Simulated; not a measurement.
# A computed series for Zr: response to strain

The reference is Zr in the hcp (Mg type) structure (space group P6_3/mmc, No. 194; a = 3.182 Å, c = 5.124 Å; relaxed with 0.1 eV smearing). Axes: x lies along a and z along c of the hexagonal cell.

Strains are applied to the cell and any free atomic positions relax; under biaxial strain the out-of-plane vector relaxes too.

Level of theory: PBEsol, no spin-orbit coupling.

Notes on the quantities. in-plane stress: mean in-plane stress (compression positive).

| case | shortest interatomic distance | in-plane stress |
|---|---|---|
| base | 3.153 Å | – |
| biaxial strain −3.00 %, plane normal [001], relaxed out of plane | 3.087 Å | +4.2 GPa |
| biaxial strain −2.50 %, plane normal [001], relaxed out of plane | 3.103 Å | +3.6 GPa |
| biaxial strain −2.00 %, plane normal [001], relaxed out of plane | (withheld) | +2.9 GPa |
| biaxial strain −1.00 %, plane normal [001], relaxed out of plane | 3.151 Å | +1.5 GPa |
| biaxial strain −0.50 %, plane normal [001], relaxed out of plane | 3.156 Å | +0.8 GPa |
| biaxial strain +0.50 %, plane normal [001], relaxed out of plane | 3.149 Å | -0.8 GPa |
| biaxial strain +1.00 %, plane normal [001], relaxed out of plane | (withheld) | -1.5 GPa |
| biaxial strain +1.50 %, plane normal [001], relaxed out of plane | 3.144 Å | -2.3 GPa |
| biaxial strain +2.50 %, plane normal [001], relaxed out of plane | 3.139 Å | -3.7 GPa |

**Question.** What belongs in the blanks?

**Answer.** 
- biaxial strain −2.00 %, plane normal [001], relaxed out of plane, shortest interatomic distance: 3.119 Å
- biaxial strain +1.00 %, plane normal [001], relaxed out of plane, shortest interatomic distance: 3.146 Å

Stability against distortions was not tested. The final runs are not spin-polarised.
